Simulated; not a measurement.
Subject: the energy of the reaction as written. Reaction: 2 Te (P3₁21) + 2 Cd (hcp) → cell A. The sign is products less reactants.

Cell A: a slab of composition Cd2Te2, 4 atoms, hexagonal cell of 4.63 Å (18.6 Å²), symmetry P-3m1, 4.0 Å thick under 18 Å of vacuum, in-plane vectors held at the given values, so it may be strained; planes from bottom to top: Te | Cd × 2 | Te; a model cell; spin state with PBE: run without spin, k-point mesh 7×7×1.
```yaml
crystal:
  lattice:
    - [4.63117, 0.00000, 0.00000]
    - [-2.31558, 4.01071, 0.00000]
    - [0.00000, 0.00000, 22.15999]
  atoms:
    - { symbol: Cd, position: [0.33333, 0.66667, 0.54596] }
    - { symbol: Cd, position: [0.66667, 0.33333, 0.45404] }
    - { symbol: Te, position: [0.33333, 0.66667, 0.40971] }
    - { symbol: Te, position: [0.66667, 0.33333, 0.59029] }
```

Reference: Te (P3₁21), 3 atoms in the cell; metallic (partly filled levels) with PBE, k-point mesh 12×12×6 on the run's own vectors. Conventional cell: a = 4.316 Å, b = 4.316 Å, c = 5.967 Å, α = 90.00°, β = 90.00°, γ = 120.00°.

Reference: Cd (hcp, P6₃/mmc), 2 atoms in the cell, k-point mesh 24×24×10 on the run's own vectors. Conventional cell: a = 2.984 Å, b = 2.984 Å, c = 5.537 Å, α = 90.00°, β = 90.00°, γ = 120.00°.

Plane-wave PAW calculations with the program, its default PAW set, cutoff 420 eV, 500 eV for r2SCAN. The structures are at rest with PBE+D3(BJ), within the held lattices; other levels are single points on them. HSE06 runs on coarser k-point meshes, mended by the PBE difference between the two meshes. Some cells are metallic or hold partly filled levels, where a hybrid on a coarse mesh is less sure. Neutral cells; Fermi-Dirac smearing of at most 0.10 eV in the solids, energies taken to zero width. The lattices are those relaxed with PBE+D3(BJ) or held as stated, so at other levels the solids can be strained, which adds to the spread. A dispersion term (D3(BJ), or D4 for r2SCAN) was computed beside these levels and is taken off wherever the name lacks it. Nuclei at rest; no vibrational terms. The runs are scalar-relativistic, without spin-orbit coupling. Values are for these cell sizes. The state moves with the level: Te (P3₁21) is free of partly filled levels with HSE06 but metallic or partly filled with PBE. Cell A has symmetry P-3m1 and got no random move, so less symmetric positions, which may lie lower, weren't tried.

Problem. Predict the value from r2SCAN+D4.

Solution. -1.61 eV, for 2 Te (P3₁21) + 2 Cd (hcp) → cell A.

Problem. List the value at the remaining levels and say how far they part.

Solution. 
| Level | value (eV) | less r2SCAN+D4 |
|---|---|---|
| PBE | -1.54 | 0.07 |
| PBE+D3(BJ) | -0.76 | 0.85 |
| r2SCAN | -1.89 | -0.28 |
| HSE06 | -2.05 | -0.44 |

The levels span 1.29 eV, from HSE06 (-2.05) to PBE+D3(BJ) (-0.76).
